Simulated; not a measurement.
MoSe2 under a change: pressure 22.5 GPa

Consider MoSe2 in the 2H-MoS2 type structure (space group P6_3/mmc, No. 194; a = 3.305 Å, c = 13.096 Å; layered, stacked along the Cartesian z axis).

Now apply this change: a hydrostatic pressure of 22.5 GPa.

Computed with r2SCAN+rVV10, PAW, 500 eV (scalar-relativistic without spin-orbit coupling). Settings: 11×11×3 k-points, 0.05 eV Fermi–Dirac smearing.

The volume per atom decreases by 4.13 Å³ (20.65 Å³ → 16.52 Å³) and the lattice parameter a shrinks by 0.175 Å (3.305 Å → 3.130 Å). The c/a ratio falls by 0.230 (3.962 → 3.732) and the shortest interatomic distance drops by 0.067 Å to 2.461 Å. The band gap shrinks by 0.78 eV, from 0.98 eV to 0.20 eV and the width of the top valence band grows by 0.53 eV (1.38 eV → 1.91 eV). The valence-band top at Γ (three highest levels, from the VBM) goes from 0.00, -0.98, -1.03 eV to 0.00, -0.25, -1.79 eV.

Final structure:

```yaml
crystal:
  lattice:
    - [3.13041, 0.00000, 0.00000]
    - [-1.56521, 2.71102, 0.00000]
    - [0.00000, 0.00000, 11.68223]
  atoms:
    - { symbol: Mo, position: [0.33333, 0.66667, 0.25000] }
    - { symbol: Mo, position: [0.66667, 0.33333, 0.75000] }
    - { symbol: Se, position: [0.33333, 0.66667, 0.60703] }
    - { symbol: Se, position: [0.66667, 0.33333, 0.10703] }
    - { symbol: Se, position: [0.66667, 0.33333, 0.39297] }
    - { symbol: Se, position: [0.33333, 0.66667, 0.89297] }
```

Load acts through the strain it causes; cell and atoms are relaxed under it. Whether these cells are dynamically stable was not tested. Competing high-pressure phases were not computed. A zero or small gap of MoSe2 under pressure 22.5 GPa can be the functional's error rather than a property of the material.
